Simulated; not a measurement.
Sc under a change: x(La) = 0.375, 8 atoms, Cmm2

The parent structure is Sc in the hcp (Mg type) structure (space group P6_3/mmc, No. 194; a = 3.329 Å, c = 5.192 Å).

The other end (x = 1) is La in the same hcp structure, not the double-hcp one that La takes at ambient conditions (space group P6_3/mmc, No. 194, for both): 38.02 Å³/atom, gap zero.

Perturbation: a fraction x = 0.375 of the Sc sites is given to La, ordered in a cell of 8 atoms (starting symmetry Cmm2) and fully relaxed.

Computed with r2SCAN/PAW, no spin-orbit coupling. k-mesh 8×8×8 (Γ-centred); smearing 0.05 eV (Fermi–Dirac), for the changed cell.

The volume per atom increases by 4.27 Å³, from 24.92 Å³ to 29.19 Å³ and the density increases by 1.566 g/cm³ to 4.56 g/cm³. The shortest interatomic distance goes up by 0.081 Å (3.230 Å → 3.311 Å) and the band gap stays zero. The mixing energy amounts to +0.09 eV/atom (to 0.01 eV only: unlike meshes or grids) and the deviation of the volume from the linear (Vegard-type) interpolation amounts to -2.1 %.

These are small ordered cells, not random alloys; other orderings at the same x differ. No phonon test of stability was made. All final runs are without spin polarisation. La3Sc5 has a high density of states at the Fermi level and may be magnetic at this level.
